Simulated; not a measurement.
The reference is MgTe in the zinc blende structure (space group F-43m, No. 216; a = 6.368 Å). Axes: x, y, z lie along the cube axes.

Structures relaxed with LDA (PAW, no spin-orbit coupling).

Base:

Simulated powder pattern, Cu Kα, λ = 1.54184 Å (kinematic, ideal powder, no thermal factors, no anomalous dispersion; the 8 strongest lines at most, above 2 %, up to 2θ = 90°):

| 2θ (°) | I/Imax (%) | hkl |
|---|---|---|
| 24.21 | 100 | (111) |
| 28.02 | 31 | (200) |
| 40.05 | 55 | (220) |
| 47.35 | 48 | (311) |
| 63.70 | 20 | (331) |
| 65.56 | 11 | (420) |
| 72.75 | 18 | (422) |
| 77.96 | 15 | (511) |

The change: uniaxial strain ε_zz = +2.00 %, all other strain components held at zero; the atoms relax in the strained cell.

Problem. Where do the lines fall after the change?

Solution. 
Simulated powder pattern, Cu Kα, λ = 1.54184 Å (kinematic, ideal powder, no thermal factors, no anomalous dispersion; the 8 strongest lines at most, above 2 %, up to 2θ = 90°):

```
2θ (°)  I/Imax (%)    hkl
------  ----------  -----
24.05          100  (111)
28.02           20  (200)
39.64           37  (220)
40.05           18  (202)
46.54           17  (131)
47.26           32  (311)
63.04           13  (331)
72.48           12  (422)
```

The indices refer to the base's conventional cell; one index is shown for lines that coincide. The space group is now I-4m2 (No. 119).

Stability against distortions was not tested.
